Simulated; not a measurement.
```
Tl
1.0
    3.59194     0.00000     0.00000
   -1.79597     3.11071     0.00000
    0.00000     0.00000    31.02399
Tl
11
Direct
  0.00000   0.00000   0.00101
  0.33333   0.66667   0.09205
  0.00000   0.00000   0.18223
  0.33333   0.66667   0.27283
  0.00000   0.00000   0.36366
  0.33333   0.66667   0.45452
  0.00000   0.00000   0.54535
  0.33333   0.66667   0.63595
  0.00000   0.00000   0.72614
  0.33333   0.66667   0.81718
  0.66667   0.33333   0.90909
```

Level of theory: PBE (plane waves to 420 eV, PAW). Spin–orbit coupling is left out, though Tl is a heavy element. Its k-point mesh 27×27×4, Fermi–Dirac width 0.1 eV.

### Question
This stack holds a planar fault. Which, and at what energy?

### Answer
1 × E fault in 2H of Tl, layers chhhhhhhhcc; about 100 mJ/m² each.
